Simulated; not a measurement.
Starting structure for a constructed model of the (0001) surface of hcp Ru, a pseudomorphic layer of Sc in the other hollow (bottom of the slab: a bare face, its two planes held).

```yaml
crystal:
  lattice:
    - [2.72140, 0.00000, 0.00000]
    - [-1.36070, 2.35680, 0.00000]
    - [0.00000, 0.00000, 30.00000]
  atoms:
    - { symbol: Ru, position: [0.66667, 0.33333, 0.27314] }
    - { symbol: Ru, position: [0.33333, 0.66667, 0.34469] }
    - { symbol: Ru, position: [0.66667, 0.33333, 0.41624] }
    - { symbol: Ru, position: [0.33333, 0.66667, 0.48779] }
    - { symbol: Ru, position: [0.66667, 0.33333, 0.55934] }
    - { symbol: Ru, position: [0.33333, 0.66667, 0.63089] }
    - { symbol: Sc, position: [0.00000, 0.00000, 0.72686] }
```

The numbers are results of PBE (plane waves to 420 eV, PAW), not measurements.

Slab: 7 atoms, 13.6 Å thick at the start with caps and adatoms (thin: gaps and levels are the slab's own); k 16x16x1, smearing 0.1 eV, dipole-corrected; 2 atoms held, the rest relaxed; symmetry of the start imposed; no spin, no spin-orbit, no U. Held atoms (counted from 1): 1, 2.

**Question.** Which atoms move most when this structure relaxes, how far, and what energy is gained?

**Answer.** the energy falls by 0.31 eV. In PBE it lies 0.05 eV a 1x1 cell over the lowest computed structure of the same composition (a pseudomorphic layer of Sc in the host's stacking). Moves over a fifth of the largest (Å, atoms counted from 1):

```
atom    Δx    Δy     Δz
----  ----  ----  -----
Sc7   0.00  0.00  -0.47
```

Path of the relaxation:

```tsv
step	E − E_final (eV)	largest force component (eV/Å)
1	0.307	1.065
2	0.080	0.626
3	0.015	0.362
4	0.000	0.063
5	0.000	0.005
```
